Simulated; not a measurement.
## A self-consistent single point of a sheet of TiS2 (3 atoms in the cell) with the unnamed code

Method of the run: PBE, PAW files (plane waves; the unnamed code).

Input:

Unnamed-code input:
```yaml
# TiS2
crystal:
  lattice:
    - [3.390881, 0.000000, 0.000000]
    - [-1.695440, 2.936588, 0.000000]
    - [0.000000, 0.000000, 16.783707]
  atoms:
    - { symbol: Ti, position: [0.000000, 0.000000, 0.500000] }
    - { symbol: S, position: [0.333333, 0.666667, 0.582929] }
    - { symbol: S, position: [0.666667, 0.333333, 0.417071] }
basis:
  ecutwfc: 30.9 Ry
kpoints:
  mp_grid: { grid: [9, 9, 1] }
hamiltonian:
  xc: pbe
  pseudopotentials: { paw: { folder: ./paw }, kind: paw }
scf:
  occupations: { method: cold, width: 0.0073 Ry }
output:
  forces: true
  eigenvalues: true
  stress: true
```

The program printed (abridged):

```
WARN the atoms were moved onto the symmetric positions of the space group found under crystal.symmetry.tolerance 1.0e-5 (fractional …
WARN dft: RAYON_NUM_THREADS=1 ignored (pool sized by the plan → 1); use --threads N
Pseudopotentials: kind: paw
Pseudopotential: Ti, paw, valence charge 12
Pseudopotential: S, paw, valence charge 6
Crystal: 3 atoms, lattice volume = 167.126 Å³
Basis set: ecut = 420.4159175005146 eV, 3297 PW (Γ), exchange–correlation on 48×48×240 points (8 copies of the dense FFT grid, shifted against one another)
Bands: 16, of which v1, the nominal top of the filled ones, is band 12 counted from 1 (11 counted from 0)
Symmetry: 12 space group operations
Space group: P-3m1 (ITA 164), of the structure as read, at distance tolerance 5.5e-5 Å
k-points: 12 of 81
Initial density: superposition of atomic densities (neutral atoms: chi_scale 0, normalization atom)
Initial wavefunctions: pseudopotential atomic-orbital guess
Eigensolver: davidson
Functional: x = pbe(κ = 0.804, μ = 0.2195149727645171), c = pbe(β = 0.06672455060314922)
SCF iter   1: F=—  HF=-4308.604984 eV  |F-HF|=—  |Δ(HF+E_count)|=         —  Δρ=4.22e-2  dr2=3.83e0  ethr=3.10e-3  ⟨swp⟩=10.0  Hψ=1458  notcnv=0
all-band conjugate gradients solve this SCF's bands
preconditioner: auto → none
SCF iter   2: F=—  HF=-4309.191173 eV  |F-HF|=—  |Δ(HF+E_count)|=   5.86e-1  S|Δr|=    0.00e0  Δρ=7.95e-2  dr2=1.92e1  ethr=3.10e-3  ⟨swp⟩=4.2  Hψ=626  notcnv=0  recentre
preconditioner: auto → LDOS
SCF iter   3: F=—  HF=-4307.941973 eV  |F-HF|=—  |Δ(HF+E_count)|=    1.25e0  S|Δr|=   2.46e-5  Δρ=2.50e-2  dr2=1.37e0  ethr=3.10e-3  ⟨swp⟩=3.8  Hψ=517  notcnv=0
SCF iter   4: F=—  HF=-4307.674800 eV  |F-HF|=—  |Δ(HF+E_count)|=   2.67e-1  S|Δr|=   2.47e-5  Δρ=5.13e-3  dr2=5.21e-2  ethr=3.10e-3  ⟨swp⟩=3.2  Hψ=424  notcnv=0
SCF iter   5: F=—  HF=-4307.669183 eV  |F-HF|=—  |Δ(HF+E_count)|=   5.62e-3  S|Δr|=    0.00e0  Δρ=1.12e-3  dr2=2.41e-3  ethr=2.17e-4  ⟨swp⟩=2.8  Hψ=378  notcnv=0
SCF iter   6: F=—  HF=-4307.668951 eV  |F-HF|=—  |Δ(HF+E_count)|=   2.32e-4  S|Δr|=    0.00e0  Δρ=2.41e-4  dr2=1.42e-4  ethr=1.01e-5  ⟨swp⟩=2.5  Hψ=277  notcnv=0
SCF iter   7: F=—  HF=-4307.668947 eV  |F-HF|=—  |Δ(HF+E_count)|=   3.84e-6  S|Δr|=    0.00e0  Δρ=6.16e-5  dr2=8.78e-6  ethr=5.90e-7  ⟨swp⟩=2.2  Hψ=292  notcnv=0
SCF iter   8: F=—  HF=-4307.668903 eV  |F-HF|=—  |Δ(HF+E_count)|=   4.38e-5  S|Δr|=    0.00e0  Δρ=3.53e-6  dr2=1.89e-8  ethr=4.17e-10  ⟨swp⟩=7.7  Hψ=1261  notcnv=0
SCF iter   9: F=-4307.668903 eV  HF=-4307.668903 eV  |F-HF|=5.36e-9  |Δ(HF+E_count)|=   4.35e-8  S|Δr|=    0.00e0  Δρ=1.64e-6  dr2=7.81e-9  ethr=7.89e-11  ⟨swp⟩=2.8  Hψ=739  notcnv=0
SCF 1 converged in 9 iterations: F = -4307.668903 eV  dr2 = 7.81e-9
SCF converged after 9 iterations
Stability not checked (fill_not_monotonic)
Free energy (F): -4307.668903 eV
Harris-Foulkes:  -4307.668903 eV  (|F-HF|=5.36e-9)
Internal energy: -4307.666846 eV  (E = F + TS)
E sigma→0 (E₀):  -4307.668218 eV
Entropy (-TS):   -0.002058 eV (-0.686 meV/atom)
Fermi energy:    -1.056007 eV
Step filling:    the computed levels leave a gap of 0.0936 eV = 0.9 smearing widths
--- Per-component energies (eV) ---
  E_band       = -429.395133
  E_kinetic    = 491.325580
  E_local      = -9948.306700  (includes V_loc(G=0)·N_el)
  E_nonlocal   = 128.000289
  E_hartree    = 4701.028396
  E_xc         = -294.665697
  E_vxc        = -311.723827  (∫ρ·V_xc dr)
  E_paw        = -2257.864972  (= ΣΔE_a)
  E_vpaw       = -190.753096  (= ΣTr[D̂ρ^β])
  E_aug_tail   = -0.000072  (compensation charges beyond the density's cutoff)
  E_ewald      = 2872.816331
  E_smearing   = -0.002058  (= −TS)
  E_closure    = -0.000000  (closes the sum)
  Σ components = -4307.668903   (vs F -4307.668903, Δ=0.00e0)
--- Forces (eV/Å), atoms counted from 1 ---
  atom   1  Ti     0.00000000     0.00000000     0.00000000
  atom   2  S      0.00000000     0.00000000     0.47517491
  atom   3  S     -0.00000000     0.00000000    -0.47517491
  max |Σ_I F_I| component: 1.39e-17 eV/Å
--- Stress (GPa, compression-positive) ---
        1.054962       0.000000      -0.000000
        0.000000       1.054962       0.000000
       -0.000000       0.000000       1.268154
  P = ⅓ Tr σ = 1.1260 GPa (11.260 kbar)
  The stress holds the Pulay correction. Without it, at fixed plane waves, as pw.x and ABINIT print it: P = 1.1156 GPa
--- Band table (eV; the first three rows and the last of 12) ---
  k-point 0: bands = ["-58.7319", "-34.9832", "-34.9233", "-34.9233", "-14.7937", "-13.4694", "-5.7874", "-4.0220", "-4.0220", "-2.5143", "-1.0920", "-1.0920", "-0.6776", "-0.6776", "0.0496", "2.6686"]
  k-point 1: bands = ["-58.7304", "-34.9799", "-34.9400", "-34.9270", "-14.6464", "-13.4271", "-5.6216", "-4.4189", "-3.9674", "-2.1971", "-2.1758", "-1.6903", "-0.4778", "-0.1055", "0.2977", "2.1831"]
  k-point 2: bands = ["-58.7264", "-34.9823", "-34.9712", "-34.9365", "-14.2429", "-13.3172", "-5.1971", "-4.9963", "-3.8649", "-3.7194", "-2.2729", "-2.0449", "-0.6481", "0.3522", "0.6190", "1.8395"]
  k-point 11: bands = ["-58.7170", "-35.0207", "-35.0207", "-34.9514", "-13.0202", "-13.0202", "-5.3975", "-5.3975", "-5.2279", "-3.7804", "-3.5378", "-3.5378", "0.0033", "0.5615", "0.5615", "2.2099"]
```

The run converged in 9 iterations.

The starting cell was generated: these elements placed on a structure prototype, without a prior relaxation; it need not be a known phase or ordering of this composition. Its lattice was rescaled in the plane by a random factor within 2.5 % of one. Spin polarisation is off, so a magnetic state, if there is one, cannot be reached.
